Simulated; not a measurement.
Starting geometry of a relaxation of a model of amorphous Zr15O31 on silicon (001), as a machine-learned potential (CHGNet) left it. It is a model cell: composition and starting density were chosen by hand.

```yaml
crystal:
  lattice:
    - [7.73575, 0.00000, 0.00000]
    - [0.00000, 7.73575, 0.00000]
    - [0.00000, 0.00000, 23.79632]
  atoms:
    - { symbol: Si, position: [0.91324, 0.00820, 0.01437] }
    - { symbol: Si, position: [0.06962, 0.49500, 0.01817] }
    - { symbol: Si, position: [0.60180, 0.00265, 0.02268] }
    - { symbol: Si, position: [0.49529, 0.49103, 0.01891] }
    - { symbol: Si, position: [0.00259, 0.24659, 0.07046] }
    - { symbol: Si, position: [0.00612, 0.75827, 0.06573] }
    - { symbol: Si, position: [0.51014, 0.24374, 0.07492] }
    - { symbol: Si, position: [0.50950, 0.75098, 0.07039] }
    - { symbol: Si, position: [0.25132, 0.24282, 0.12858] }
    - { symbol: Si, position: [0.25241, 0.75282, 0.12641] }
    - { symbol: Si, position: [0.75871, 0.25140, 0.13070] }
    - { symbol: Si, position: [0.75811, 0.74691, 0.12786] }
    - { symbol: Si, position: [0.24950, 0.99650, 0.18610] }
    - { symbol: Si, position: [0.24964, 0.49937, 0.18448] }
    - { symbol: Si, position: [0.75249, 0.99759, 0.18668] }
    - { symbol: Si, position: [0.75252, 0.50122, 0.18679] }
    - { symbol: Si, position: [0.00022, 0.99810, 0.24407] }
    - { symbol: Si, position: [0.00171, 0.50082, 0.24360] }
    - { symbol: Si, position: [0.49917, 0.99922, 0.24340] }
    - { symbol: Si, position: [0.49799, 0.49997, 0.24279] }
    - { symbol: Si, position: [0.99775, 0.25037, 0.30066] }
    - { symbol: Si, position: [0.99932, 0.74930, 0.30167] }
    - { symbol: Si, position: [0.49635, 0.25104, 0.30075] }
    - { symbol: Si, position: [0.49527, 0.74900, 0.30033] }
    - { symbol: Si, position: [0.24297, 0.24956, 0.35906] }
    - { symbol: Si, position: [0.24996, 0.74904, 0.35974] }
    - { symbol: Si, position: [0.74790, 0.25536, 0.35752] }
    - { symbol: Si, position: [0.74287, 0.75037, 0.35735] }
    - { symbol: Si, position: [0.24902, 0.00266, 0.41781] }
    - { symbol: Si, position: [0.23978, 0.49746, 0.41825] }
    - { symbol: Si, position: [0.74107, 0.00179, 0.41312] }
    - { symbol: Si, position: [0.74053, 0.50590, 0.41612] }
    - { symbol: Si, position: [0.99082, 0.96810, 0.46638] }
    - { symbol: Si, position: [0.98763, 0.53340, 0.47090] }
    - { symbol: Si, position: [0.50135, 0.04895, 0.47269] }
    - { symbol: Si, position: [0.48906, 0.46739, 0.47360] }
    - { symbol: Zr, position: [0.36104, 0.32632, 0.76881] }
    - { symbol: Zr, position: [0.50742, 0.97648, 0.91651] }
    - { symbol: Zr, position: [0.94847, 0.96005, 0.90359] }
    - { symbol: Zr, position: [0.13493, 0.04590, 0.69398] }
    - { symbol: Zr, position: [0.15632, 0.53949, 0.68029] }
    - { symbol: Zr, position: [0.56284, 0.61005, 0.87703] }
    - { symbol: Zr, position: [0.92770, 0.65819, 0.78255] }
    - { symbol: Zr, position: [0.79922, 0.25778, 0.53834] }
    - { symbol: Zr, position: [0.43408, 0.76953, 0.58682] }
    - { symbol: Zr, position: [0.65683, 0.46419, 0.66868] }
    - { symbol: Zr, position: [0.72268, 0.04668, 0.69350] }
    - { symbol: Zr, position: [0.42882, 0.82329, 0.75343] }
    - { symbol: Zr, position: [0.79950, 0.33639, 0.91042] }
    - { symbol: Zr, position: [0.91922, 0.76888, 0.57704] }
    - { symbol: Zr, position: [0.22108, 0.29715, 0.92048] }
    - { symbol: O, position: [0.93500, 0.12942, 0.73514] }
    - { symbol: O, position: [0.71858, 0.79442, 0.90970] }
    - { symbol: O, position: [0.70922, 0.24599, 0.62450] }
    - { symbol: O, position: [0.13549, 0.48545, 0.77036] }
    - { symbol: O, position: [0.99661, 0.75288, 0.49012] }
    - { symbol: O, position: [0.01488, 0.21620, 0.87350] }
    - { symbol: O, position: [0.89059, 0.53843, 0.69637] }
    - { symbol: O, position: [0.70517, 0.82754, 0.74855] }
    - { symbol: O, position: [0.28522, 0.47701, 0.99282] }
    - { symbol: O, position: [0.70623, 0.10940, 0.88003] }
    - { symbol: O, position: [0.94604, 0.48304, 0.54151] }
    - { symbol: O, position: [0.59859, 0.47682, 0.95497] }
    - { symbol: O, position: [0.24139, 0.29127, 0.67884] }
    - { symbol: O, position: [0.77214, 0.50195, 0.83276] }
    - { symbol: O, position: [0.43576, 0.81357, 0.84034] }
    - { symbol: O, position: [0.92481, 0.94274, 0.64403] }
    - { symbol: O, position: [0.00087, 0.46338, 0.95123] }
    - { symbol: O, position: [0.17132, 0.69466, 0.60863] }
    - { symbol: O, position: [0.53285, 0.25846, 0.50059] }
    - { symbol: O, position: [0.45700, 0.57111, 0.53426] }
    - { symbol: O, position: [0.16078, 0.78908, 0.72531] }
    - { symbol: O, position: [0.46381, 0.93198, 0.67112] }
    - { symbol: O, position: [0.38788, 0.38695, 0.85255] }
    - { symbol: O, position: [0.01891, 0.82067, 0.83642] }
    - { symbol: O, position: [0.68337, 0.68096, 0.61409] }
    - { symbol: O, position: [0.49190, 0.95705, 0.53635] }
    - { symbol: O, position: [0.60196, 0.27242, 0.73050] }
    - { symbol: O, position: [0.24935, 0.03449, 0.92082] }
    - { symbol: O, position: [0.94851, 0.03050, 0.53513] }
    - { symbol: O, position: [0.43521, 0.56716, 0.71292] }
    - { symbol: O, position: [0.30719, 0.07148, 0.76673] }
```

Calculation: PBE, scalar-relativistic without spin-orbit coupling (plane waves to 420 eV, PAW). Sampling: a 2×2×1 Γ-centred mesh; Fermi-Dirac width 0.05 eV; no spin polarisation. The cell may change along c alone.

Bonds are counted up to Si-Si 2.60 Å, Si-Zr 2.93 Å, Si-O 1.94 Å, Zr-Zr 3.41 Å, Zr-O 2.70 Å, O-O 1.58 Å. Two cations that share two anions don't count as bonded, nor two that share one unless they lie closer than Si-Si 2.38 Å, Si-Zr 2.85 Å, Zr-Zr 3.32 Å.

Q: What does the relaxation do?

A: The energy falls by 35 meV/atom in 18 steps, and the largest force component goes from 2.27 to 0.025 eV/Å. Self-consistency was reached. The volume changes by -0.9 %, to 1411.4 Å³ (the energy change holds a step of up to some meV/atom where a fresh plane-wave basis is taken at the new cell). Stress components of up to 1.3 GPa stay. Mean coordination at one set of cut-offs (metal atoms count anions alone where O, N, F or Cl are present; crystal and film together): Si 4.00 to 4.00, Zr 5.27 to 5.33, O 2.94 to 2.94. A later run seeded with moments kept them and lay lower, so this end isn't the lowest state found.

Q: Which 12 atoms move most, and how (Å, apart from the cell's own change and a common shift)?

A: 
```json
[
 {"atom": "Si34", "dx": "-0.16", "dy": "-0.84", "dz": "0.05"},
 {"atom": "O77", "dx": "0.64", "dy": "0.19", "dz": "0.06"},
 {"atom": "O71", "dx": "0.01", "dy": "0.30", "dz": "-0.32"},
 {"atom": "Zr44", "dx": "-0.12", "dy": "-0.27", "dz": "0.11"},
 {"atom": "Zr39", "dx": "-0.13", "dy": "0.06", "dz": "-0.24"},
 {"atom": "O58", "dx": "0.05", "dy": "0.22", "dz": "-0.15"},
 {"atom": "O81", "dx": "-0.01", "dy": "0.00", "dz": "0.25"},
 {"atom": "Zr46", "dx": "-0.09", "dy": "0.22", "dz": "-0.01"},
 {"atom": "O56", "dx": "-0.21", "dy": "0.08", "dz": "0.02"},
 {"atom": "Zr49", "dx": "-0.07", "dy": "0.14", "dz": "-0.17"},
 {"atom": "O76", "dx": "0.10", "dy": "0.03", "dz": "-0.20"},
 {"atom": "O69", "dx": "0.07", "dy": "0.18", "dz": "-0.11"}
]
```
